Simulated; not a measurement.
# MgO with two functionals, holes 7.0×10^21 cm⁻³

Base system: MgO in the rock salt structure (space group Fm-3m, No. 225; a = 4.2544 Å).

(Cell as relaxed with PBE.)

Levels (PAW, earlier PAW set): PBE (420 eV, scalar-relativistic without spin-orbit coupling); PBEsol (420 eV, no SOC).

Each level relaxes its own structure.

```csv
base,PBE,PBEsol
volume per atom,9.63 Å³,9.36 Å³
lattice parameter a,425.4 pm,421.5 pm
band gap,4.46 eV,4.62 eV
```

It is then changed as follows: holes 7.0×10^21 cm⁻³, on a uniform background at fixed cell.

| quantity | PBE | PBEsol |
|---|---|---|
| gap character | direct at Γ | direct at Γ |
| Fermi level relative to the doped band's edge (positive inside the band; to 0.05 eV) | +0.20 eV | +0.25 eV |
| shift of the gap caused by the change | +0.25 eV | +0.24 eV |

The two agree on the gap character. Neither level is exact; PBEsol is the comparison here, not a measurement.

Carriers are added with a uniform compensating background; total energy and stress of such cells depend on the potential's zero and are not compared; many-body gap narrowing is missing at this level. All runs are without spin polarisation, so magnetism from the holes in the O 2p bands was not tested. Whether these cells are dynamically stable was not tested.
